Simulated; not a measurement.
The reference is In₂Au in the cubic Laves (MgCu2 type) structure (space group Fd-3m, No. 227; a hypothetical phase, not in the database extracts checked).

```yaml
crystal:
  lattice:
    - [0.00000, 4.15004, 4.15004]
    - [4.15004, 0.00000, 4.15004]
    - [4.15004, 4.15004, 0.00000]
  atoms:
    - { symbol: In, position: [0.62500, 0.62500, 0.62500] }
    - { symbol: In, position: [0.12500, 0.62500, 0.62500] }
    - { symbol: In, position: [0.62500, 0.12500, 0.62500] }
    - { symbol: In, position: [0.62500, 0.62500, 0.12500] }
    - { symbol: Au, position: [0.25000, 0.25000, 0.25000] }
    - { symbol: Au, position: [0.00000, 0.00000, 0.00000] }
```

Cartesian axes are those of the cell as printed.

Method: PBEsol (plane waves to 420 eV, PAW, without spin-orbit coupling).

Before the change:

```
Item                               Result
-----------------------------  ----------
Shortest interatomic distance  5.545 bohr
Pressure                          0.0 GPa
Band gap                             zero
```

Modification: uniaxial strain ε_zz = −2.76 %, all other strain components held at zero; the atoms relax in the strained cell.

**Question.** What happens to the energy relative to the base, shortest interatomic distance, pressure and band gap?

**Answer.** The energy increases by 1.9 meV/atom; the shortest interatomic distance drops by 0.076 bohr, from 5.545 bohr to 5.469 bohr; the pressure (mean of the normal stresses, compression positive) goes from zero to 1.5 GPa; the band gap stays zero.

Without a gap, meshes like the base's 10×10×10 leave anisotropic stresses uncertain by several tenths of a GPa, and small strain energies with them. Under this strain the compressive stress is 0.9 GPa along z but 1.8 GPa across it. That suggests C11 < C12, so the cubic base, held by symmetry, is probably unstable against tetragonal distortion; a denser mesh would have to confirm it.

The program is an electronic-structure code.
